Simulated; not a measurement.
A 95-atom cell of O vacancy + N on the O site + N on the O site in monoclinic HfO2, charge +1, off equilibrium (a step of a relaxation). Method: PBE, PAW (plane waves to 420 eV). 2×2×2 shifted k-points, spin-polarised from a moment of 1 μB. The relaxation began from the geometry relaxed at the charge before, with small random moves.

```
95
Lattice="10.323 0.000 0.003 0.000 10.424 0.000 -1.800 0.000 10.552" Properties=species:S:1:pos:R:3 pbc="T T T"
Hf     1.252     0.219     1.100
Hf     0.927     2.548     3.635
Hf     3.524     2.814     1.506
Hf     3.065     5.021     4.201
O     -0.063     1.573     2.040
O      1.453     3.991     5.146
O      1.922     3.956     2.504
O      2.431     1.331     2.675
O      2.835     1.334     0.105
O      4.240     3.515     3.425
O      4.713     4.317     0.786
Hf     0.390     0.146     6.469
Hf    -0.102     2.391     9.011
Hf     2.505     2.813     6.728
Hf     2.163     4.982     9.444
O     -1.336     0.956     9.796
O     -0.827     1.696     7.094
O      0.558     3.872    10.424
O      0.986     3.929     7.766
O      1.478     1.231     8.086
N      1.620     1.345     5.251
O      3.312     3.487     8.700
O      3.789     4.289     6.078
Hf     1.235     5.456     1.090
Hf     0.740     7.637     3.753
Hf     3.472     8.057     1.573
Hf     2.943    10.292     4.202
O     -0.426     6.113     4.479
O      0.017     6.906     1.846
O      1.432     9.010     5.228
O      1.881     9.168     2.570
O      2.354     6.494     2.777
O      2.821     6.552     0.130
O      4.187     8.698     3.451
O      4.690     9.532     0.820
Hf     0.345     5.443     6.380
Hf    -0.106     7.581     9.032
Hf     2.603     8.026     6.824
Hf     2.156    10.180     9.478
O     -1.330     6.105     9.773
O     -0.835     6.931     7.135
O      0.545     9.081    10.465
O      1.066     9.112     7.842
O      1.490     6.470     8.052
O      1.939     6.549     5.406
O      3.374     8.703     8.722
O      3.744     9.558     6.088
Hf     6.415     0.218     1.090
Hf     5.937     2.389     3.745
Hf     8.645     2.780     1.588
Hf     8.188     4.988     4.206
O      4.709     0.915     4.487
O      5.233     1.722     1.829
O      6.604     3.878     5.158
O      7.094     3.924     2.529
O      7.540     1.249     2.814
O      8.005     1.333     0.145
O      9.376     3.380     3.519
O      9.871     4.250     0.846
Hf     5.470     0.235     6.391
Hf     5.038     2.397     9.006
Hf     7.772     2.800     6.795
Hf     7.279     4.970     9.467
O      3.864     0.890     9.761
O      4.254     1.706     7.115
O      5.709     3.861    10.436
O      6.157     3.925     7.807
O      6.611     1.274     8.041
O      7.047     1.365     5.401
O      8.503     3.512     8.712
O      8.931     4.344     6.099
Hf     6.422     5.431     1.093
Hf     5.900     7.562     3.713
Hf     8.658     8.049     1.528
Hf     8.005    10.068     4.209
O      4.754     6.096     4.503
O      5.171     6.893     1.838
O      6.490     9.064     5.108
O      7.002     9.101     2.491
O      7.534     6.457     2.760
O      8.001     6.549     0.128
O      9.431     8.839     3.364
O      9.876     9.495     0.741
Hf     5.526     5.427     6.400
Hf     5.087     7.582     9.007
Hf     7.830     8.131     6.770
Hf     7.301    10.207     9.434
O      3.872     6.104     9.756
O      4.312     6.920     7.113
O      5.723     9.085    10.423
O      6.178     9.158     7.769
O      6.642     6.436     8.051
O      7.098     6.563     5.394
O      8.538     8.749     8.693
N      8.936     9.641     5.938
```

Problem. Which atoms (counted from 1) feel the largest forces, and how much energy is released by the end of this relaxation?

Solution. 
```csv
atom,Fx,Fy,Fz,size (eV/Å)
Hf75,-1.61,1.46,-2.66,3.44
Hf86,-1.27,-2.01,1.10,2.62
Hf12,1.78,0.46,1.09,2.14
Hf25,1.28,-1.07,-0.09,1.67
Hf62,-0.52,0.84,0.75,1.24
N95,1.12,0.22,0.32,1.19
```
Relaxation lowers the energy by 0.91 eV.
